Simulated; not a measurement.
The parent structure is SnS in the GeS type structure (space group Pnma, No. 62; a = 11.1838 Å, b = 3.9575 Å, c = 4.4425 Å; layered, stacked along the Cartesian x axis).

Computed with r2SCAN+rVV10 (plane waves to 500 eV, PAW, no SOC), earlier PAW set.

One change was made to it. Results:

```
quantity                             base       after
-----------------------------  ----------  ----------
density                        5.09 g/cm³  5.39 g/cm³
shortest interatomic distance     2.636 Å     2.622 Å
```

Task: Which change produced these results?
A) pressure 2.1 GPa
B) pressure 30 GPa
C) pressure 15 GPa

Result: A, pressure 2.1 GPa. For comparison, the density in the other runs: pressure 30 GPa gives 7.16 g/cm³; pressure 15 GPa gives 6.45 g/cm³.

A case with no gap was solved on a k-mesh chosen for an insulator, which is coarse for it. Load acts through the strain it causes; cell and atoms are relaxed under it. No phonon test of stability was made. Competing high-pressure phases were not computed. All final runs are without spin polarisation. Along this pressure series the structure jumps between pressure 15 GPa and pressure 22.5 GPa; cells beyond that are another form of it.

The program is a first-principles code.
